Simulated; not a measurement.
## The (11-20) surface of MoP in its 1x1 cell (cut with top plane Mo + P, bottom plane Mo + P), outermost plane spacing 1.62 Å in the ideal cut

The numbers are results of PBE (plane waves to 420 eV, PAW), not measurements.

Slab: 14 atoms, Mo7P7, 9.7 Å thick at the start (thin: gaps and levels are the slab's own); k 12x7x1, smearing 0.1 eV, dipole-corrected; all atoms relaxed; symmetry of the start imposed; no spin, no spin-orbit, no U.

The surface energy (mean of both faces) is 2.39 J/m², the surface energy before relaxation is 2.64 J/m² and the work function of the top face is 4.55 eV. The energy released by relaxation is 0.58 eV and the cost is about 5 core-minutes (a rough figure).
